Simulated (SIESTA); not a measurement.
A self-consistent single point of CaSi₃Pt (I4mm, 5 atoms in the cell) with SIESTA.

Level of theory: GGA PBEsol, numerical atomic orbitals DZP, PseudoDojo PBEsol standard norm-conserving potentials (rewritten from UPF to PSML) in SIESTA.

```yaml
crystal:
  lattice:
    - [-2.11513, 2.11513, 4.92165]
    - [2.11513, -2.11513, 4.92165]
    - [2.11513, 2.11513, -4.92165]
  atoms:
    - { symbol: Ca, position: [0.00201, 0.00201, 0.00000] }
    - { symbol: Si, position: [0.40241, 0.40241, 0.00000] }
    - { symbol: Si, position: [0.26136, 0.76136, 0.50000] }
    - { symbol: Si, position: [0.76136, 0.26136, 0.50000] }
    - { symbol: Pt, position: [0.64427, 0.64427, 0.00000] }
```

Reference input (self-consistent single point, DFT, LDA PW92, numerical atomic orbitals DZP, PseudoDojo LDA standard norm-conserving potentials (rewritten from UPF to PSML)): XC.functional = LDA; XC.authors = PW92; potentials = PseudoDojo LDA standard; PAO.BasisSize = DZP; PAO.EnergyShift = 0.005 Ry; MeshCutoff = 300 Ry; kgrid.MonkhorstPack = 9 9 9; OccupationFunction = FD; ElectronicTemperature = 0.136 eV; MaxSCFIterations = 150; SCF.Mixer.Method = Broyden; SCF.Mixer.Weight = 0.25. This run's input differs from it in these lines:

```diff
@@ -1,2 +1,2 @@
-# files in the folder: Ca.psml Si.psml Pt.psml (PseudoDojo LDA standard)
+# files in the folder: Ca.psml Si.psml Pt.psml (PseudoDojo PBEsol standard)
 SystemName  CaSi3Pt
@@ -26,4 +26,4 @@
 
-XC.functional                LDA
-XC.authors                   PW92
+XC.functional                GGA
+XC.authors                   PBEsol
 PAO.BasisSize                DZP
```

Output (repeated stretches shortened):

```
        iscf     Eharris(eV)        E_KS(eV)     FreeEng(eV)     dDmax    Ef(eV) dHmax(eV)
   scf:    1    -4853.487848    -4927.819024    -4927.916214  1.507509 -3.998319 28.241275
   scf:    2    -4937.121183    -4947.789934    -4947.871321  0.380500 -4.686194  8.194417
   scf:    3    -4951.006662    -4949.960986    -4950.048269  0.074942 -4.634681  1.620636
   scf:    4    -4949.909276    -4950.041793    -4950.130937  0.054082 -4.579552  1.369780
   scf:    5    -4949.977000    -4950.068606    -4950.157664  0.036045 -4.592920  0.978583
   [... 2 lines left out ...]
   scf:    8    -4950.095716    -4950.095777    -4950.185012  0.001298 -4.572909  0.026102
   scf:    9    -4950.095792    -4950.095785    -4950.185022  0.000368 -4.572983  0.018820
   scf:   10    -4950.095805    -4950.095798    -4950.185032  0.000160 -4.573162  0.004884
   scf:   11    -4950.095800    -4950.095799    -4950.185033  0.000064 -4.573230  0.000388
SCF Convergence by DM+H criterion
max |DM_out - DM_in|         :     0.0000636503
max |H_out - H_in|      (eV) :     0.0003876930
SCF cycle converged after 11 iterations

Using DM_out to compute the final energy and forces

siesta: E_KS(eV) =            -4950.0958

siesta: E_KS - E_eggbox =     -4950.0958

siesta: Atomic forces (eV/Ang):
     1    0.000069    0.000069    0.467138
     2    0.000526    0.000526   -0.392211
     3   -0.000241   -0.000289    0.111151
     4   -0.000289   -0.000241    0.111151
     5   -0.000301   -0.000301   -0.300596
   Tot   -0.000236   -0.000236   -0.003367
   Max    0.467138
   Res    0.180206    sqrt( Sum f_i^2 / 3N )
   Max    0.467138    constrained

Stress tensor Voigt[x,y,z,yz,xz,xy] (kbar):      -44.95      -44.95      -51.83        0.34        0.34       -0.04
   [... lines left out ...]
siesta: FreeEng =     -4950.185033
siesta: Cell volume =         88.073417 Ang**3
siesta:          47.24403136         64.64180118  kBar
   [... lines left out ...]
              0.418   1.774   1.660   1.640   1.660   1.475   0.002   0.060

              0.061   0.060   0.152

mulliken: Qtot =       40.000

Mulliken Atomic Populations:
Atom #   charge [q] valence [e]  Species
     1     1.112217    8.887783  Ca
     2    -0.266653    4.266653  Si
     3    -0.396769    4.396769  Si
     4    -0.396769    4.396769  Si
     5    -0.052025   18.052025  Pt
 Total    -0.000000
```

The run converged in 11 iterations. Against the reference run the pressure goes from 2.05 to 4.72 GPa and the largest force goes from 0.456 to 0.467 eV/Å.

The starting cell comes from a database of computed structures (which also holds hypothetical and non-ambient phases and stackings), without a prior relaxation at this level. Spin polarisation is off. Values carry the incompleteness of an atom-centred basis. With a pressure of about 5 GPa the cell is away from its equilibrium volume at this level.

Cost on one core of a shared machine: roughly 50 s.
